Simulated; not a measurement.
A computed series for TiN: response to strain

The reference is TiN in the rock salt structure (space group Fm-3m, No. 225; a = 4.248 Å; relaxed with 0.1 eV smearing).

Strains are applied to the cell and any free atomic positions relax.

All numbers come from plane-wave PAW DFT at the PBE level (unnamed code 420 eV), no spin-orbit coupling.

```tsv
isotropic strain (%)	pressure (GPa)
-5.73	71.1
-3.83	41.5
-0.89	?
0	0.0
1.28	-9.7
```

### Question
Fit P = P₀ − Bδ + Cδ² with δ = (1 + ε)³ − 1 to the rows shown and predict the withheld row.

### Answer
Least squares on the printed values gives P₀ = -0.6 GPa, B = 267 GPa, C = 1070 GPa (largest residual 0.6 GPa); this predicts 7.2 GPa, and the run gives 7.8 GPa, 0.6 higher.

Stability against distortions was not tested. The final runs are not spin-polarised. An odd electron count without spin: TiN.
